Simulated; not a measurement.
## A series of runs on PbTiO3 (Pm-3m, 5 atoms in the cell)

```xyz
5
Lattice="3.9700 0.0000 0.0000 0.0000 3.9700 0.0000 0.0000 0.0000 3.9700" Properties=species:S:1:pos:R:3 pbc="T T T"
Ti     1.9850     1.9850     1.9850
Pb     0.0000     0.0000     0.0000
O      1.9850     0.0000     1.9850
O      0.0000     1.9850     1.9850
O      1.9850     1.9850     0.0000
```

Base run A: PBEsol, harder PAW files (source: dft) made with PBE, self-consistent single point.

Its settings: basis.ecutwfc = 930 eV; kpoints.mp_grid.grid = 7 7 7; hamiltonian.xc = pbesol; hamiltonian.pseudopotentials = {kind: paw, source: dft}; scf.occupations.method = gaussian; scf.occupations.width = 0.05 eV.

The starting cell has typed, rounded lattice constants, without a prior relaxation at this level. Spin polarisation is off, so a magnetic state, if there is one, cannot be reached. In the base run, with a pressure of about -7 GPa the cell is away from its equilibrium volume at this level. The program's pressure includes its estimate of the finite-basis (Pulay) stress.

ΔF is the free energy per atom less that of run A. 

Run A gave: pressure (GPa) -6.71; iterations 8.

Runs:
- B: scf.mixing.algorithm, scf.mixing.beta = anderson, 0.02
- C: scf.mixing.algorithm, scf.mixing.beta = anderson, 0.05
- D: scf.mixing.algorithm, scf.mixing.beta = anderson, 0.1
- E: scf.mixing.algorithm, scf.mixing.beta = anderson, 0.2
- F: scf.mixing.algorithm, scf.mixing.beta = anderson, 0.3
- G: scf.mixing.algorithm, scf.mixing.beta = anderson, 0.5
- H: scf.mixing.algorithm, scf.mixing.beta = anderson, 0.7
- I: scf.mixing.algorithm, scf.mixing.beta = anderson, 0.9
- J: scf.mixing.algorithm, scf.mixing.beta = anderson, 1

Question: Which runs reach the base run's state, and which is quickest in iterations?

Answer: Runs B, C, D, E, F, G, H, I, J gave the same state as A (within 1 meV/atom). The fewest iterations to that state were 8 (A, I); the most were 17.

```json
[
 {"run": "A", "ΔF (meV/atom)": "0.00", "pressure (GPa)": "-6.71", "iterations": "8"},
 {"run": "B", "ΔF (meV/atom)": "0.00", "pressure (GPa)": "-6.71", "iterations": "17"},
 {"run": "C", "ΔF (meV/atom)": "0.00", "pressure (GPa)": "-6.71", "iterations": "14"},
 {"run": "D", "ΔF (meV/atom)": "0.00", "pressure (GPa)": "-6.71", "iterations": "13"},
 {"run": "E", "ΔF (meV/atom)": "0.00", "pressure (GPa)": "-6.71", "iterations": "12"},
 {"run": "F", "ΔF (meV/atom)": "0.00", "pressure (GPa)": "-6.71", "iterations": "11"},
 {"run": "G", "ΔF (meV/atom)": "0.00", "pressure (GPa)": "-6.71", "iterations": "10"},
 {"run": "H", "ΔF (meV/atom)": "0.00", "pressure (GPa)": "-6.71", "iterations": "9"},
 {"run": "I", "ΔF (meV/atom)": "0.00", "pressure (GPa)": "-6.71", "iterations": "8"},
 {"run": "J", "ΔF (meV/atom)": "0.00", "pressure (GPa)": "-6.71", "iterations": "10"}
]
```

Keys are those of the program.
